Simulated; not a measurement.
**Unnamed-code run on SiO2 (P4_2/mnm, 6 atoms in the cell): self-consistent single point**

Method of the run: HSE06, default PAW files made with PBE (plane waves; the unnamed code).

The input file:

Unnamed-code input:
```yaml
crystal:
  lattice:
    - [4.254336, 0.000000, 0.000000]
    - [0.000000, 4.254336, 0.000000]
    - [0.000000, 0.000000, 2.706957]
  atoms:
    - { symbol: Si, position: [0.500000, 0.500000, 0.500000] }
    - { symbol: Si, position: [0.000000, 0.000000, 0.000000] }
    - { symbol: O, position: [0.693160, 0.693160, 0.000000] }
    - { symbol: O, position: [0.306840, 0.306840, 0.000000] }
    - { symbol: O, position: [0.806840, 0.193160, 0.500000] }
    - { symbol: O, position: [0.193160, 0.806840, 0.500000] }
basis:
  ecutwfc: 30.9 Ry
kpoints:
  mp_grid: { grid: [5, 5, 8] }
hamiltonian:
  xc: hse06
  pseudopotentials: { kind: paw }
scf:
  occupations: { method: fixed }
output:
  forces: true
  eigenvalues: true
  stress: true
```

The program printed (abridged):

```
WARN output.stress: scf.convergence.dr2_threshold = 1e-7 eV (the SCF's general default) is looser than the 6e-10 eV advised for a printed stress (1e-10 eV for …
WARN output.stress: scf.exx.energy_threshold = 1e-6 eV is looser than the 6e-8 eV advised for a stress under a hybrid functional (1e-8 eV for each atom of the …
WARN dft: RAYON_NUM_THREADS=1 ignored (pool sized by the plan → 1); use --threads N
Pseudopotentials: kind: paw
Pseudopotential: Si, paw, valence charge 4
Pseudopotential: O, paw, valence charge 6
davidson cushion auto → on  (no smearing: the cushion is to keep the highest requested band from converging to the state above it …
Crystal: 6 atoms, lattice volume = 48.994 Å³
Basis set: ecut = 420.4159175005146 eV, 961 PW (Γ), exchange–correlation on 60×60×40 points (8 copies of the dense FFT grid, shifted against one another)
Bands: 22, of which v1, the nominal top of the filled ones, is band 16 counted from 1 (15 counted from 0)
Symmetry: 16 space group operations
Space group: P42/mnm (ITA 136), of the structure as read, at distance tolerance 3.7e-5 Å
k-points: 30 of 200
PAW frozen core: Si, regenerated for the run's functional, and the local potential with it
PAW frozen core: O, regenerated for the run's functional, and the local potential with it
Initial density: superposition of atomic densities (neutral atoms: chi_scale 0, normalization atom), corrected by the library's trained network
Initial wavefunctions: pseudopotential atomic-orbital guess
Eigensolver: davidson
Functional: x = pbe(κ = 0.804, μ = 0.2195149727645171), c = pbe(β = 0.06672455060314922), warm-up for x = pbe(κ = 0.804, μ = 0.2195149727645171) + 0.25 (exact − pbe) at short range (hse, ω = 0.20786987370883472 Å⁻¹), c = pbe(β = [...]
   [... inner SCF lines left out ...]
SCF 1 stopped early in 2 iterations: F = -3547.021694 eV  dr2 = 2.13e-4
Functional: x = pbe(κ = 0.804, μ = 0.2195149727645171) + 0.25 (exact − pbe) at short range (hse, ω = 0.20786987370883472 Å⁻¹), c = pbe(β = 0.06672455060314922); HSE06 as pw.x's `hse` composes it (authors' and Libxc's form: `xc: wpbeh`)
Exchange kernel: α = 0.2500, screened, ω = 0.2079 Å⁻¹, Wigner–Seitz truncation, v(0) = 1046.1960 eV·Å³, q-mesh 5×5×8, nearest image of the exchange supercell L = 21.27 Å, pair-density grid 24×24×18, without the augmentation charges, whose exchange [...]
SCF 2 stopped early in 6 iterations: F = -3547.711808 eV  dr2 = 1.35e-6
hybrid outer 1: dexx = +1.161e-2 eV, tail = 1.69e-5 eV
Exchange kernel: α = 0.2500, screened, ω = 0.2079 Å⁻¹, Wigner–Seitz truncation, v(0) = 1046.1960 eV·Å³, q-mesh 5×5×8, nearest image of the exchange supercell L = 21.27 Å, pair-density grid 24×24×18, without the augmentation charges, whose exchange [...]
SCF 3 converged in 3 iterations: F = -3547.711825 eV  dr2 = 3.46e-9
hybrid outer 2: dexx = +1.807e-7 eV, tail = 1.29e-8 eV, Δε = 2.13e-3 eV (about 6.92e-5 eV left of the loop's levels), ΔF = 1.23e-3 eV/Å (tail 2.07e-4)
the search or the solves at the SCF's close seem to have found levels that the self-consistency loop had missed (the run counts 2) …
hybrid SCF converged: 2 outer / 9 inner (+2 warm-up), last move |dexx| = 1.81e-7 eV, tail = 1.29e-8 eV
Stability not checked (fock_operator)
Free energy (F): -3547.711825 eV
Frozen-core exchange: fock
Harris-Foulkes:  -3547.711825 eV  (|F-HF|=2.16e-9)
Internal energy: -3547.711825 eV  (E = F + TS)
E sigma→0 (E₀):  -3547.711825 eV
Fermi energy:    8.395558 eV
--- Per-component energies (eV) ---
  E_band       = -10.957771
  E_kinetic    = 811.372362
  E_local      = -1251.936460  (includes V_loc(G=0)·N_el)
  E_nonlocal   = 228.809887
  E_hartree    = 445.150961
  E_xc         = -330.083455
  E_vxc        = -381.150963  (∫ρ·V_xc dr)
  E_exx        = -91.995114  (= α·E_x^exact, valence–valence)
  E_paw        = -1649.681022  (= ΣΔE_a)
  E_vpaw       = -124.374725  (= ΣTr[D̂ρ^β])
  E_aug_tail   = 0.010202  (compensation charges beyond the density's cutoff)
  E_ewald      = -1709.134312
  E_core_change = -0.224872  (= ΣΔE_core)
  E_smearing   = -0.000000  (= −TS)
  E_closure    = -0.000000  (closes the sum)
  Σ components = -3547.711825   (vs F -3547.711825, Δ=0.00e0)
--- Forces (eV/Å), atoms counted from 1 ---
  atom   1  Si    -0.00000000     0.00000000     0.00000000
  atom   2  Si    -0.00000000    -0.00000000     0.00000000
  atom   3  O     -0.18834713    -0.18834713     0.00000000
  atom   4  O      0.18834713     0.18834713     0.00000000
  atom   5  O      0.18834713    -0.18834713     0.00000000
  atom   6  O     -0.18834713     0.18834713     0.00000000
  max |Σ_I F_I| component: 1.39e-16 eV/Å
--- Stress (GPa, compression-positive) ---
      -14.346150       0.000000       0.000000
        0.000000     -14.346150       0.000000
        0.000000       0.000000     -18.366908
  P = ⅓ Tr σ = -15.6864 GPa (-156.864 kbar)
  The stress holds the Pulay correction. Without it, at fixed plane waves, as pw.x and ABINIT print it: P = -16.4011 GPa
--- Band table (eV; the first three rows and the last of 30) ---
  k-point 0: bands = ["-15.2541", "-11.7160", "-11.7160", "-11.5036", "-2.6110", "2.0399", "2.0399", "2.2311", "3.1430", "3.4973", "5.4905", "5.4905", "6.0270", "7.6157", "7.6157", "8.3956", "15.2227", "16.9409", "18.6397", "18.6397", "21.4515", "22.0403"]
  k-point 1: bands = ["-15.0465", "-11.6131", "-11.6131", "-11.4829", "-2.5246", "2.2247", "2.2247", "2.4625", "2.5844", "3.1874", "4.7844", "4.7844", "5.2651", "7.4638", "7.4638", "8.2133", "16.0132", "18.0336", "19.5544", "19.5544", "20.6461", "22.9456"]
  k-point 2: bands = ["-14.4530", "-11.5220", "-11.3497", "-11.3497", "-2.3292", "1.7166", "1.9971", "2.7428", "2.7428", "3.1338", "3.3411", "3.3411", "4.0618", "6.9768", "6.9768", "7.6362", "17.3340", "20.0698", "20.3734", "21.4845", "21.4845", "24.1134"]
  k-point 29: bands = ["-12.3369", "-12.3058", "-11.1719", "-11.1213", "-2.3782", "-2.1634", "0.4030", "0.4753", "2.7233", "3.8529", "4.1129", "5.0977", "6.4162", "6.4965", "6.7092", "6.9133", "17.3055", "17.3602", "21.1504", "21.3420", "22.0107", "22.2811"]
```

The run converged, with 11 iterations in all over 3 SCF loops.

The starting cell comes from a database of computed structures (which also holds hypothetical and non-ambient phases and stackings), without a prior relaxation at this level. Its lattice was rescaled by a random factor within 2.5 % of one. With a pressure of about -16 GPa the cell is away from its equilibrium volume at this level. The unnamed code's pressure includes its estimate of the finite-basis (Pulay) stress. Without the estimate this run gives -16.40 GPa.

Cost on one core of a shared machine: roughly 50 s.
